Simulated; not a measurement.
Levels about the gap of amorphous Si$_{30}$N$_{44}$Ti$_{3}$ (77 atoms in a cell of 866 Å³, 3.07 g/cm³; zone centre alone, so wide bands show as single levels with stretches between that a denser mesh fills), at the geometry that PBE relaxed, where it gives 0.1 GPa on a denser mesh. The participation number counts the atoms over which a state spreads; weights are charges in smoothed Voronoi cells. The levels come from a single point, so bond lengths are those of that geometry. Method of the levels: PBE, scalar-relativistic without spin-orbit coupling. Sampling: the zone centre alone; Fermi-Dirac width 0.02 eV; no spin polarisation. At PBE the lowest empty level is localised, mostly on Ti atoms, while the highest filled level is spread over more atoms, mostly N.

The cell was made by melting and quenching with the CHGNet potential and then relaxed with DFT. N atoms were pushed apart under 1.9 Å during the dynamics, to hinder bonds among them. The hot cell started wider than the set density and was brought back towards it in steps. It is the lowest in DFT energy of 2 quenches. It is a model cell: composition and starting density were chosen by hand, and all elements were melted together. No dispersion term was used. Its density started from a set value of 3.05 and ended at 3.07 g/cm³. Cooling (nominally 300 K/ps over its main leg) ran many orders faster than in experiment, which tends to leave more defects and strain. One small periodic cell is one sample of the glass; other quenches scatter about these values. Volume and shape were free in the relaxation. On a 2×2×2 Γ-centred mesh force components of up to 0.14 eV/Å stay, since the relaxation ran on the zone centre alone.

```csv
"E - E(highest filled), eV",filling,participation number,largest on,weight N,weight Ti,weight Si
-0.69,filled,15.7,"N, 3 neighbours",0.89,0.02,0.09
-0.59,filled,28.0,"N, 3 neighbours",0.88,0.03,0.09
-0.56,filled,22.7,"N, 3 neighbours",0.89,0.01,0.10
-0.52,filled,21.4,"N, 3 neighbours",0.87,0.03,0.09
-0.25,filled,15.1,"N, 3 neighbours",0.88,0.04,0.09
-0.21,filled,7.1,"N, 3 neighbours",0.86,0.03,0.11
0.00,filled,10.7,"N, 3 neighbours",0.88,0.03,0.09
1.65,empty,3.7,"Ti, 4 neighbours",0.18,0.74,0.08
1.81,empty,4.6,"Ti, 6 neighbours",0.23,0.67,0.10
1.97,empty,3.5,"Ti, 5 neighbours",0.24,0.60,0.16
2.08,empty,10.3,"Ti, 4 neighbours",0.30,0.38,0.32
2.19,empty,2.5,"Ti, 6 neighbours",0.25,0.69,0.06
2.38,empty,6.0,"Ti, 4 neighbours",0.35,0.41,0.24
2.42,empty,5.0,"Ti, 6 neighbours",0.29,0.58,0.12
```

Most localised among these is the empty level at +2.19 eV, on a Ti atom, which has 6 neighbours (N 1.88 Å, N 1.96 Å, N 2.14 Å, N 2.16 Å, N 2.20 Å, N 2.43 Å).
